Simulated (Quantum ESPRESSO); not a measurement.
Quantum ESPRESSO run on MoTe₂ (P1, 6 atoms in the cell): self-consistent single point

Method: PBE, PSlibrary PAW (PBE) pseudopotentials (plane waves; Quantum ESPRESSO).

Input as run:

```fortran
&CONTROL
    calculation = 'scf'
    prefix = 'mote2'
    outdir = './out'
    pseudo_dir = './'
    tprnfor = .true.
    tstress = .true.
/
&SYSTEM
    ibrav = 0
    nat = 6
    ntyp = 2
    ecutwfc = 55
    ecutrho = 330
    occupations = 'smearing'
    smearing = 'gauss'
    degauss = 0.00147
/
&ELECTRONS
    conv_thr = 1.0d-10
    mixing_beta = 0.7
/
ATOMIC_SPECIES
Te   127.6000  Te.pbe-n-kjpaw_psl.1.0.0.UPF
Mo    95.9500  Mo.pbe-spn-kjpaw_psl.1.0.0.UPF
ATOMIC_POSITIONS {angstrom}
Te    1.7623320000    1.0238782761   12.2916124800
Te    1.7713801600   -1.0165468524    5.2357678000
Te    1.7978646400   -1.0284478411    1.7176802800
Te    1.7339379200    1.0307890193    8.6567774800
Mo    1.7230188800    0.9720339842    3.5473337200
Mo    1.7714681600   -0.9817035375   10.4308282400
K_POINTS {automatic}
5 5 1  0 0 0
CELL_PARAMETERS {angstrom}
   1.7600000000    -3.0484090000     0.0000000000
   1.7600000000     3.0484090000     0.0000000000
   0.0000000000     0.0000000000    13.9600000000
```

Log, with long lists cut:

```
     file Te.pbe-n-kjpaw_psl.1.0.0.UPF: wavefunction(s)  5S 5P renormalized
     file Mo.pbe-spn-kjpaw_psl.1.0.0.UPF: wavefunction(s)  4S 4D renormalized
     G-vector sticks info
     --------------------
     sticks:   dense  smooth     PW     G-vecs:    dense   smooth      PW
     Sum        1015     673    199               102435    55817    8749

     bravais-lattice index     =            0
     lattice parameter (alat)  =       6.6518  a.u.
     unit-cell volume          =    1010.8761 (a.u.)^3
     number of atoms/cell      =            6
     number of atomic types    =            2
     number of electrons       =        52.00
     number of Kohn-Sham states=           31
     kinetic-energy cutoff     =      55.0000  Ry
     charge density cutoff     =     330.0000  Ry
     scf convergence threshold =      1.0E-10
     mixing beta               =       0.7000
     number of iterations used =            8  plain     mixing
     Exchange-correlation= SLA  PW   PBX  PBC
                           (   1   4   3   4   0   0   0)

     crystal axes: (cart. coord. in units of alat)
               a(1) = (   0.500000  -0.866025   0.000000 )
               a(2) = (   0.500000   0.866025   0.000000 )
               a(3) = (   0.000000   0.000000   3.965910 )

     reciprocal axes: (cart. coord. in units 2 pi/alat)
               b(1) = (  1.000000 -0.577350  0.000000 )
               b(2) = (  1.000000  0.577350 -0.000000 )
               b(3) = ( -0.000000  0.000000  0.252149 )

     ./Te.pbe-n-kjpaw_psl.1.0.0.UPF
     Pseudo is Projector augmented-wave + core cor, Zval =  6.0
     Shape of augmentation charge: PSQ
     Using radial grid of 1245 points,  6 beta functions with:
     Q(r) pseudized with 0 coefficients

     ./Mo.pbe-spn-kjpaw_psl.1.0.0.UPF
     Pseudo is Projector augmented-wave + core cor, Zval = 14.0
     Shape of augmentation charge: PSQ
     Using radial grid of 1229 points,  6 beta functions with:
     Q(r) pseudized with 0 coefficients

     atomic species   valence    mass     pseudopotential
     Te                6.00   127.60000     Te( 1.00)
     Mo               14.00    95.95000     Mo( 1.00)

     No symmetry found

   Cartesian axes

     site n.     atom                  positions (alat units)
         1        Te     tau(   1) = (   0.5006626   0.2908745   3.4919357  )
         2        Te     tau(   2) = (   0.5032331  -0.2887917   1.4874342  )
         3        Te     tau(   3) = (   0.5107571  -0.2921727   0.4879774  )
         4        Te     tau(   4) = (   0.4925961   0.2928378   2.4593120  )
         5        Mo     tau(   5) = (   0.4894941   0.2761460   1.0077654  )
         6        Mo     tau(   6) = (   0.5032581  -0.2788931   2.9633038  )

     number of k points=    13  Gaussian smearing, width (Ry)=  0.0015
                       cart. coord. in units 2pi/alat
        k(    1) = (   0.0000000   0.0000000   0.0000000), wk =   0.0800000
        k(    2) = (   0.2000000   0.1154701   0.0000000), wk =   0.1600000
        k(    3) = (   0.4000000   0.2309401   0.0000000), wk =   0.1600000
   [... 10 lines left out ...]

     Dense  grid:   102435 G-vectors     FFT dimensions: (  40,  40, 160)

     Smooth grid:    55817 G-vectors     FFT dimensions: (  32,  32, 125)

     Initial potential from superposition of free atoms

     starting charge      51.9974, renormalised to      52.0000

     Self-consistent Calculation

     iteration #  1     ecut=    55.00 Ry     beta= 0.70
     Davidson diagonalization with overlap
     ethr =  1.00E-02,  avg # of iterations =  2.0

     negative rho (up, down):  1.001E-05 0.000E+00

     total energy              =   -2177.60021045 Ry
     estimated scf accuracy    <       1.05712148 Ry

     iteration #  2     ecut=    55.00 Ry     beta= 0.70
     Davidson diagonalization with overlap
     ethr =  2.03E-03,  avg # of iterations =  5.8

     total energy              =   -2176.56260711 Ry
     estimated scf accuracy    <      16.63354404 Ry

     iteration #  3     ecut=    55.00 Ry     beta= 0.70
     Davidson diagonalization with overlap
     ethr =  2.03E-03,  avg # of iterations =  6.5

     total energy              =   -2178.13217848 Ry
     estimated scf accuracy    <       2.12312960 Ry

   [... 15 blocks of this kind left out ...]

     iteration # 19     ecut=    55.00 Ry     beta= 0.70
     Davidson diagonalization with overlap
     ethr =  1.37E-11,  avg # of iterations =  3.2

     total energy              =   -2178.34887548 Ry
     estimated scf accuracy    <          1.7E-10 Ry

     iteration # 20     ecut=    55.00 Ry     beta= 0.70
     Davidson diagonalization with overlap
     ethr =  3.19E-13,  avg # of iterations =  7.8

     End of self-consistent calculation

          k = 0.0000 0.0000 0.0000 (  6945 PWs)   bands (ev):

   -50.8124 -50.7856 -24.9956 -24.9554 -24.8958 -24.8699 -24.8316 -24.8217
    -3.0711  -2.7098  -2.1442  -1.6572   4.1123   5.3857   6.9439   7.9026
     7.9968   8.2523   8.2937   8.6630   8.9840   9.0263   9.0587   9.1614
     9.6193  10.2054  12.6877  12.9022  12.9535  13.1244  13.2681

          k = 0.2000 0.1155 0.0000 (  6945 PWs)   bands (ev):

   -50.8089 -50.7823 -24.9853 -24.9458 -24.9161 -24.9064 -24.8660 -24.8418
    -2.5308  -2.1785  -1.7388  -1.3019   4.6723   5.8794   6.6427   6.8842
     7.1738   7.6702   8.0306   8.3764   8.5100   8.6120   8.7594   9.0980
     9.3452   9.7036  11.5093  11.8457  12.0516  12.1489  12.4623

   [... 11 blocks of this kind left out ...]

     the Fermi energy is    10.4456 ev

!    total energy              =   -2178.34887548 Ry
     estimated scf accuracy    <          8.0E-11 Ry
     smearing contrib. (-TS)   =      -0.00000000 Ry
     internal energy E=F+TS    =   -2178.34887548 Ry

     The total energy is F=E-TS. E is the sum of the following terms:
     one-electron contribution =    -181.69117685 Ry
     hartree contribution      =     116.54047864 Ry
     xc contribution           =    -105.57434556 Ry
     ewald contribution        =    -213.83873114 Ry
     one-center paw contrib.   =   -1793.78510058 Ry

     convergence has been achieved in  20 iterations

     Forces acting on atoms (cartesian axes, Ry/au):

     atom    1 type  1   force =     0.00256046    0.00631108   -0.01740859
     atom    2 type  1   force =    -0.01673333   -0.01538409    0.07076290
     atom    3 type  1   force =    -0.01868469   -0.00753950   -0.00353424
     atom    4 type  1   force =     0.01049612    0.00548798   -0.01913829
     atom    5 type  2   force =     0.03538825    0.02352766   -0.06769660
     atom    6 type  2   force =    -0.01302681   -0.01240313    0.03701482

     Total force =     0.121987     Total SCF correction =     0.000058

          total   stress  (Ry/bohr**3)                   (kbar)     P=       43.84
   0.00021489  -0.00005301  -0.00001458           31.61       -7.80       -2.14
  -0.00005301   0.00029021  -0.00001830           -7.80       42.69       -2.69
  -0.00001458  -0.00001830   0.00038898           -2.14       -2.69       57.22

   JOB DONE.
```

The run converged in 20 iterations.

The starting cell has typed, rounded lattice constants, without a prior relaxation at this level. Its atoms were displaced at random from the sites of space group no. 194. With a pressure of about 4 GPa the cell is away from its equilibrium volume at this level. Forces in this geometry exceed 1 eV/Å.

Cost on one core of a shared machine: roughly 3 min.
